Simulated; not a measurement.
Base system: AlV₂C (space group P6_3/mmc, No. 194; a = 2.8858 Å, c = 13.1223 Å).

Structures relaxed with the program, r2SCAN, PAW, cutoff 500 eV, no spin-orbit coupling, earlier PAW set.

Base:

Simulated powder pattern, Cu Kα1, λ = 1.54056 Å (kinematic, ideal powder, no thermal factors, no anomalous dispersion; the 10 strongest lines at most, above 2 %, up to 2θ = 90°):

```tsv
2θ (°)	I/Imax (%)	hkl
13.48	27	(002)
35.90	18	(100)
36.57	5.4	(101)
41.24	19	(006)
41.58	100	(103)
55.81	17	(106)
64.53	18	(110)
75.42	14	(109)
79.52	15	(116)
79.75	12	(203)
```

Now apply this change: B takes the place of Al on all its sites; the structure is relaxed again.

### Question
Where do the lines fall after the change?

### Answer

Simulated powder pattern, Cu Kα1, λ = 1.54056 Å (kinematic, ideal powder, no thermal factors, no anomalous dispersion; the 10 strongest lines at most, above 2 %, up to 2θ = 90°):

```
2θ (°)  d (Å)  I/Imax (%)    hkl
------  -----  ----------  -----
17.04   5.198          15  (002)
34.48   2.599          29  (004)
35.54   2.524          27  (100)
36.60   2.453          62  (101)
44.36   2.040         100  (103)
50.35   1.811          27  (104)
63.82   1.457          30  (110)
73.99   1.280          17  (107)
74.60   1.271          16  (114)
81.01   1.186          14  (203)
```

The indices refer to each structure's own conventional cell; one index is shown for lines that coincide.

Stability against distortions was not tested. As relaxed here, V2BC is a hypothetical phase, not in the database extracts checked. Seeded moments were not kept for Al → B and the base. The final runs are not spin-polarised. V2BC changed shape or symmetry markedly on relaxing and may have left the parent's structure type.
